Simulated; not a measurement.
Hartree-Fock, Gaussian basis cc-pVTZ: naphthalene (c1ccc2ccccc2c1), 18 atoms. The geometry is a generated start, not checked to be a minimum at this level.

Input:
```yaml
crystal:
  periodic: [false, false, false]
  atoms:
    - { symbol: C, position_ang: [2.30723, 0.97905, 0.35703] }
    - { symbol: C, position_ang: [2.49153, -0.39333, 0.21648] }
    - { symbol: C, position_ang: [1.3922, -1.22679, 0.00359] }
    - { symbol: C, position_ang: [0.09363, -0.6972, -0.0714] }
    - { symbol: C, position_ang: [-1.0231, -1.5216, -0.28507] }
    - { symbol: C, position_ang: [-2.30723, -0.97905, -0.35703] }
    - { symbol: C, position_ang: [-2.49153, 0.39333, -0.21648] }
    - { symbol: C, position_ang: [-1.3922, 1.22679, -0.0036] }
    - { symbol: C, position_ang: [-0.09363, 0.69719, 0.0714] }
    - { symbol: C, position_ang: [1.0231, 1.5216, 0.28507] }
    - { symbol: H, position_ang: [3.16237, 1.62895, 0.52281] }
    - { symbol: H, position_ang: [3.49084, -0.81688, 0.27232] }
    - { symbol: H, position_ang: [1.55614, -2.29655, -0.10384] }
    - { symbol: H, position_ang: [-0.89905, -2.59623, -0.39727] }
    - { symbol: H, position_ang: [-3.16237, -1.62895, -0.52282] }
    - { symbol: H, position_ang: [-3.49084, 0.81688, -0.27232] }
    - { symbol: H, position_ang: [-1.55613, 2.29655, 0.10384] }
    - { symbol: H, position_ang: [0.89904, 2.59623, 0.39727] }
basis:
  gaussian: { orbitals: cc-pVTZ }
hamiltonian:
  xc: hf
output:
  forces: true
```

The program reports correlated or occupied orbitals a spin: 34×34, virtual orbitals a spin: 378×378.

Hardware: Arm Neoverse V2, 96 cores on 1 socket, no SMT, 1 L3 cache group.

Wall times, medians of two to five repeats, each run alone on the node (launch to exit). Processes are pinned to neighbouring cores unless said otherwise. Build: release build for Arm (Neoverse V2), one process with threads. Other compilers and libraries give other times. Scratch files lie in a memory file system.

Measured:

| cores | layout | wall time |
|---|---|---|
| 1 | 1 thread | 26.6 s |
| 8 | 8 threads | 3.86 s |
| 16 | 16 threads | 2.39 s |
| 32 | 32 threads | 1.63 s |

**Question.** Take a serial part s and a parallel part w, T = s + w/p on p cores. What does the fit give for 4 threads and for 64 threads, and what is measured?

**Answer.** A fit of relative deviations gives s = 0.820 s and w = 25.2 core-seconds; it misses the rows shown by at most 3 %.

```
cores      layout     fit  measured  measured against fit
-----  ----------  ------  --------  --------------------
4       4 threads  7.13 s    6.95 s                  -2 %
64     64 threads  1.21 s    1.28 s                  +5 %
```

Efficiency, counted from 1 core, is near one half at 32 cores. The time no longer falls beyond 64 cores (1.3 s; the least measured is 1.2 s on 88, level within 8 % or the scatter of repeats).
